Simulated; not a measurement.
Reference: HfO2 (P4_2/nmc), PBEsol, rigid bands (plane waves, PAW, scalar-relativistic); axes and stresses refer to this cell.

```
CELL_PARAMETERS angstrom
      3.56704     0.00000     0.00000
      0.00000     3.56704     0.00000
      0.00000     0.00000     5.16594
ATOMIC_POSITIONS crystal
  Hf 0.50000 0.50000 0.50000
  Hf 0.00000 0.00000 0.00000
  O  0.00000 0.50000 0.70010
  O  0.00000 0.50000 0.20010
  O  0.50000 0.00000 0.79990
  O  0.50000 0.00000 0.29990
```

The electron mass along z is 1.10 mₑ. The hole mass along z is 1.64 mₑ. The Seebeck coefficient, n-type 1e19 cm⁻³ is -316 μV/K.

Problem. Change: spin-orbit coupling switched on. What happens to electron mass along z, hole mass along z, Seebeck coefficient, n-type 1e19 cm⁻³?

Solution. electron mass along z moves little, to 1.11 mₑ; hole mass along z moves little, to 1.64 mₑ; Seebeck coefficient, n-type 1e19 cm⁻³ moves little, to -316 μV/K.

Masses are for dilute carriers at 300 K, harmonic means over directions unless an axis is named. Seebeck coefficients are for the stated density at 300 K, with one relaxation time for all states and whether or not that doping can be reached. Spin-orbit coupling is left out unless a row names it. 

HfO2 (P4_2/nmc) is not the form stable at room temperature and pressure; it is a metastable, high-pressure, high- or low-temperature or hypothetical form.
